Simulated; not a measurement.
Al2Se3 on Al2Se3 (facing Se atop Se, which symmetry holds and which is mostly a maximum against sliding), space group P3m1.

The geometry comes from a PBE+D3(BJ) relaxation.

```xyz
10
Lattice="3.7420 0.0000 0.0000 -1.8710 3.2407 0.0000 0.0000 0.0000 33.1090" Properties=species:S:1:pos:R:3 pbc="T T T"
Se     0.0000     2.1605     8.4187
Al     1.8710     1.0802     9.5591
Se     1.8710     1.0802    11.8722
Al     0.0000     0.0000    13.4385
Se     0.0000     2.1605    14.6703
Se     0.0000     2.1605    18.4809
Al     1.8710     1.0802    19.6198
Se     1.8710     1.0802    21.9328
Al     0.0000     0.0000    23.5006
Se     0.0000     2.1605    24.7338
```

Calculation: HSE06 (plane waves to 420 eV, PAW). No spin–orbit coupling. Its k-point mesh 9×9×1, Fermi–Dirac width 0.01 eV. HSE06 ran on meshes of its own (9×9×1); its edges and gaps are taken over the mesh and over extra points off it, mostly where PBE has its edges. A dipole correction is on.

### Question
List the levels next to the gap at (0.000, 0.111, 0.000) of this cell's own (folded) zone, from the top of the valence band (the table ends after a fixed count of bands, which can cut a degenerate set).

### Answer
```json
[
 {"band": "v4", "E − E_v (eV)": "-1.028"},
 {"band": "v3", "E − E_v (eV)": "-0.911"},
 {"band": "v2", "E − E_v (eV)": "-0.628"},
 {"band": "v1", "E − E_v (eV)": "0.000"},
 {"band": "c1", "E − E_v (eV)": "1.254"},
 {"band": "c2", "E − E_v (eV)": "2.419"},
 {"band": "c3", "E − E_v (eV)": "2.701"},
 {"band": "c4", "E − E_v (eV)": "3.184"}
]
```
